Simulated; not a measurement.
**A computed series for CsPbCl3: response to strain**

The reference is CsPbCl3 in the cubic perovskite structure (space group Pm-3m, No. 221; a = 5.6188 Å). Axes: x, y, z lie along the cube axes.

Strains are applied to the cell and any free atomic positions relax.

Level of theory: PBEsol/PAW, scalar-relativistic without spin-orbit coupling.

Notes on the quantities. energy relative to the base: free energy F.

| variant | volume per atom | band gap | energy relative to the base |
|---|---|---|---|
| base | 35.48 Å³ | 1.83 eV | 0 meV/atom |
| tensor shear ε_xy = +1.67 % | 35.47 Å³ | 1.77 eV | +0.6 meV/atom |
| tensor shear ε_xy = +0.33 % | 35.48 Å³ | 1.82 eV | 0.0 meV/atom |
| tensor shear ε_xy = +1.33 % | 35.47 Å³ | 1.78 eV | +0.4 meV/atom |
| tensor shear ε_xy = +0.67 % | 35.48 Å³ | 1.81 eV | +0.1 meV/atom |
| tensor shear ε_xy = +2.00 % | 35.46 Å³ | 1.75 eV | +0.8 meV/atom |
| tensor shear ε_xy = +1.00 % | 35.47 Å³ | 1.79 eV | +0.2 meV/atom |

Spin-orbit coupling, missing from the scalar runs, can matter with Pb. Stability against distortions was not tested. Many cubic perovskites are stable only at high temperature; tilts and polar distortions were not tested. This is not the structure that CsPbCl3 has at room temperature and ambient pressure.
